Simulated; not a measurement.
Input:

```xyz
2
Lattice="-0.1035 3.2432 3.2695 3.2432 -0.1035 3.2695 3.1397 3.1397 0.0000" Properties=species:S:1:pos:R:3 pbc="T T T"
Te     0.0000     0.0000     0.0000
Pb     3.1397     3.1397     3.2695
```

Method: r2SCAN with spin-orbit coupling, rigid bands (plane waves, PAW). Condition of this run: uniaxial stress along [110] of 2 GPa (compression positive) (the target of the relaxation). Geometry: cell and atoms relaxed with r2SCAN, then loaded as said.

Is this a good metal at this level?

No. No gap is resolved, and few carriers conduct, as in a semimetal or a zero-gap semiconductor. N(E_F) = 0.0196 states/eV a cell at 300 K and the Drude plasma energy along the best axis is 0.52 eV, several times under that of a simple or noble metal.
